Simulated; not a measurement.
## Rb: energy against volume

Rb (bcc, Im-3m, 91.391 Å³/atom at rest, cube axes along x, y and z) under an equal strain ε along all three axes. PBE in a plane-wave DFT program (PAW, default set), 420 eV, 16×16×16 Γ-centred mesh, Fermi-Dirac smearing 0.10 eV; ions are relaxed within the symmetry of each cell.

Here V stands for volume and E for E less E0.

```
volume (Å³/atom)  E less E0 (meV/atom)  pressure (GPa)
----------------  --------------------  --------------
86.017                            2.61            0.18
87.340                            1.37            0.13
88.677                            0.54            0.08
90.027                            0.08            0.04
91.391                            0.00            0.00
92.769                            0.27           -0.04
94.160                            0.88           -0.08
95.566                            1.82           -0.11
96.985                            3.07           -0.15
99.866                               ?               ?
```

Fit E of the 9 rows that show it with the third-order Birch-Murnaghan form, a cubic in V^(-2/3). With u = V^(-2/3) - 0.0493, the rows have u = 0.0020189, 0.0014993, 0.0009874, 0.0004834, -0.0000132, -0.0005024, -0.0009842, -0.0014593, -0.0019271. Least squares gives E = -0.003 - 175.2·u + 732340·u² - 2277218·u³. Residuals (row less fit): 0.000, -0.003, 0.004, -0.003, 0.001, 0.000, -0.001, 0.001, -0.001; standard error 0.003 (degrees of freedom: 5). Its minimum lies at u = 0.0001197, so V0 = (0.0494197)^(-3/2) = 91.02. There d²E/du² = 1463000 and d³E/du³ = -1.366e7, so B0 = (4/9) × 91.02^(-7/3) × 1463000 × 0.160218 = 2.80 GPa (the last factor turns the table's units into GPa).

Task: Predict the withheld E at V = 99.866 from the fit, and compare with the calculation.

Result: u = -0.0028426, so E = -0.003 - 175.2 × (-0.0028426) + 732340 × (-0.0028426)² - 2277218 × (-0.0028426)³ = 6.465 meV/atom. The calculation gives 6.45 meV/atom, 0.015 meV/atom below the prediction (0.2 % of the range of E in the table). The row lies outside the fitted rows, so this is an extrapolation. The fitted rows scatter only by rounding.

In a metal these values are sensitive to mesh and smearing; energies are taken to zero smearing, stresses follow the free energy. Other structures, which can take over under pressure, weren't tried. Rows are the converged runs of the series near zero and its far end; series whose fitted rows scatter by over a few per cent of the range, as at a crossing or softening among them, aren't shown in this form.
